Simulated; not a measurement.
Take Pb in the fcc (Cu type) structure (space group Fm-3m, No. 225; relaxed with 0.1 eV smearing) as the base.

```yaml
crystal:
  lattice:
    - [0.00000, 2.52000, 2.52000]
    - [2.52000, 0.00000, 2.52000]
    - [2.52000, 2.52000, 0.00000]
  atoms:
    - { symbol: Pb, position: [0.00000, 0.00000, 0.00000] }
```

Cartesian axes are those of the cell as printed.

All numbers come from PBE, no spin-orbit coupling.

One thing is altered: the cell is stretched by 1.00 % along z with no lateral relaxation, atoms relaxed at fixed cell.

Problem. Predict the stress tensor and what it implies for the stiffness.

Solution. Stress of the strained cell less that of the base (GPa, compression positive):
```
   -0.3     0.0     0.0
    0.0    -0.3     0.0
    0.0     0.0    -0.5
```

Then −Δσ_ii/ε with ε = 0.0100 gives relaxed-ion elastic constants: C33 ≈ 46 GPa, C13 ≈ 34 GPa and C23 ≈ 34 GPa.

No phonon test of stability was made.
